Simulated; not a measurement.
The reference is CdSe in the zinc blende structure (space group F-43m, No. 216; a = 6.082 Å).

The change: Te takes the place of Se on all its sites; the structure is relaxed again.

Levels (PAW, earlier PAW set): PBEsol (420 eV, no spin-orbit coupling); r2SCAN (500 eV, no spin-orbit coupling); HSE06 (420 eV, no SOC); PBEsol+SOC (420 eV, with spin-orbit coupling); HSE06+SOC (420 eV, with spin-orbit coupling).

One geometry, relaxed with PBEsol, under each level:

Notes on the quantities. electron mass: principal values; hole mass: degenerate bands, along [100].

The valence-band top lists the three highest levels at Γ (Kramers pairs under SOC), from the VBM.

```csv
level,band gap,lowest conduction level above the VBM at special points,valence-band top at Γ,electron mass,hole mass,pressure
PBEsol,0.65 eV,Γ 0.65 eV; L 1.73 eV; X 2.51 eV; K 2.82 eV,"0.00, 0.00, 0.00 eV",0.055 mₑ (at Γ),"0.055, 0.51, 0.51 mₑ (at Γ)",0.01 GPa
r2SCAN,1.26 eV,Γ 1.26 eV; L 2.24 eV; X 2.90 eV; K 3.23 eV,–,0.094 mₑ (at Γ),"0.096, 0.51, 0.51 mₑ (at Γ)",1.38 GPa
HSE06,1.62 eV,Γ 1.62 eV; L 2.64 eV; X 3.29 eV,–,–,–,–
PBEsol+SOC,?,?,?,?,?,0.03 GPa
HSE06+SOC,1.32 eV,Γ 1.32 eV; L 2.33 eV; X 2.98 eV,"0.00, 0.00, -0.95 eV",–,–,–
```

Give the withheld PBEsol+SOC results.


- PBEsol+SOC, band gap: 0.38 eV
- PBEsol+SOC, lowest conduction level above the VBM at special points: Γ 0.38 eV; L 1.46 eV; X 2.23 eV; K 2.52 eV
- PBEsol+SOC, valence-band top at Γ: 0.00, 0.00, -0.87 eV
- PBEsol+SOC, electron mass: 0.041 mₑ (at Γ)
- PBEsol+SOC, hole mass: 0.046, 0.46 mₑ (at Γ)

Single points use the geometry relaxed with PBEsol. Their cutoffs differ, which shifts pressures a little. Differences between runs with and without spin-orbit coupling are approximate. Spin-orbit coupling, missing from the scalar runs, can matter with Te. Effective masses come from finite differences of ±0.01 Å⁻¹. One number stands for values within 4 % of each other. Whether these cells are dynamically stable was not tested.
